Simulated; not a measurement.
Start from NaI in the rock salt structure (space group Fm-3m, No. 225; a = 6.528 Å). Axes: x, y, z lie along the cube axes.

All numbers come from DFT with PBE, PAW potentials and a 420 eV plane-wave cutoff, spin-orbit coupling left out.

For the base:

- Valley order: Γ 3.58 eV; X along ⟨100⟩ 4.48 eV
- Volume per atom: 34.78 Å³

Perturbation: tensile biaxial strain of 2.50 % in the plane normal to [111], as in epitaxy on a mismatched substrate; the out-of-plane cell vector and the atoms relax.

Problem. Predict the new valley order, energy relative to the base and volume per atom.

Solution. The valley order (the lowest conduction-band minima on the path, energy above the VBM, named in the base's zone) goes from Γ 3.58 eV; X along ⟨100⟩ 4.48 eV to Γ 3.38 eV; X along [001] 4.33 eV; L along [111] 4.86 eV; the energy rises by 3.3 meV/atom; the volume per atom increases by 0.99 Å³, from 34.78 Å³ to 35.77 Å³.

Spin-orbit coupling, missing from the scalar runs, can matter with I. The levels and masses belong to the bands next to the band gap. Stability against distortions was not tested.
